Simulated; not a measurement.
Data:

```
RbBr
1.0
    0.00000     3.50886     3.56149
    3.50886     0.00000     3.56149
    3.50886     3.50886     0.00000
Rb Br
1 1
Cartesian
  0.00000   0.00000   0.00000
  3.50886   3.50886   3.56149
```

No spin polarisation.

Method: Kohn–Sham DFT with the PBE functional, run with PAW and 420 eV plane waves, no SOC. Settings: 8×8×8 k-points, 0.05 eV Fermi–Dirac smearing.

### Question
Estimate the band gap.

### Answer
4.15 eV.

### Question
What stress (xx, yy, zz, yz, xz, xy; compression positive) does the calculation give?

### Answer
(-0.06, -0.06, -0.36, 0.00, 0.00, 0.00) GPa.

### Question
Predict the valence-band top at Γ (three highest levels, from the VBM).

### Answer
0.00, 0.00, -0.01 eV.

The cells carry an imposed strain or load. Whether these cells are dynamically stable was not tested. The cell was made from RbBr in the rock salt structure (space group Fm-3m, No. 225) by this change: uniaxial strain ε_zz = +1.50 %.
